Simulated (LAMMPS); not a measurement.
MD from the crystal across the composition of HfO2 (fluorite) with a share x of Hf sites Gd and one O vacancy for every two Gd, which keeps the cell neutral; the row at x = 0.08 is at 1000 K, the other two at 1200 K.

Method: classical MD, Buckingham potential of Lewis and Catlow, J. Phys. C 18, 1149 (1985), first set, used with rigid ions (no shells), PPPM sums, short-range terms cut at 10 Å, modified for these runs by an r^-4 repulsive force inside the short-range force's maximum; code LAMMPS.

```json
[
 {"x": "0.08", "volume": "11.576 ± 0.001 Å³/atom", "state": "crystal; no diffusion seen in 100 ps", "enthalpy": "-35.9903 ± 0.0008 eV/atom", "T (K)": "1000"},
 {"x": "0.16", "volume": "11.9529 ± 0.0010 Å³/atom", "state": "crystal in place, with slow hops of O within 100 ps", "enthalpy": "-35.2166 ± 0.0005 eV/atom", "T (K)": "1200"},
 {"x": "0.3", "volume": "12.582 ± 0.002 Å³/atom", "state": "slow or partial motion within 100 ps; the cations keep the twelve cation neighbours of fluorite", "enthalpy": "-33.886 ± 0.001 eV/atom", "T (K)": "1200"}
]
```

Caution: the potential ionic pair potential lewis1985a is fitted to static crystal properties with a polarisable anion, which is rigid here.

Caution: the random arrangement on this lattice is imposed, and need not be a phase that exists in equilibrium.

Caution (row 0.08): a run this short can miss rare hops of O, so that none were seen doesn't show that O is immobile.

States go by the mean squared displacement: a species diffuses where it passes 1.5 Å², still rises and gives D over 1e-6 cm²/s; a crystal has left its structure where atoms lie 0.35 Å off their sites on average or a cubic box changes its shape by 3 %, or the axial ratios of another lie 8 % off the starting cell's, which the potential's own relaxation can also do.

Enthalpies are counted from separated ions, not neutral atoms. The ± values are statistical; the model's systematic error is not in them.
